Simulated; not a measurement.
Base system: MoS$_{2}$ (space group P6_3/mmc, No. 194; a = 3.109 Å, c = 11.709 Å; layered, stacked along the Cartesian z axis).

Calculations: Kohn–Sham DFT with the PBEsol-D3(BJ) functional, run with PAW and 420 eV plane waves, without spin-orbit coupling.

Strains are applied to the cell and any free atomic positions relax.

One change was made to it. Results:

```tsv
quantity	base	after
energy relative to the base (free energy F)	0 meV/atom	+14 meV/atom
smallest direct gap	1.79 eV	1.70 eV
mean deformation potential ΔEg/Δln V of the fundamental (indirect) gap, not the direct one	–	+3.0 eV
pressure (mean of the normal stresses, compression positive)	0.0 kbar	54.4 kbar
```

**Question.** Name the change that was made.
A) isotropic strain −1.80 %
B) isotropic strain −0.60 %
C) isotropic strain −2.40 %
D) isotropic strain −1.20 %
E) isotropic strain −3.00 %

**Answer.** A, isotropic strain −1.80 %. For comparison, the energy relative to the base in the other runs: isotropic strain −3.00 % gives +41 meV/atom; isotropic strain −0.60 % gives +1.5 meV/atom; isotropic strain −2.40 % gives +25 meV/atom; isotropic strain −1.20 % gives +6.1 meV/atom.

No phonon test of stability was made.
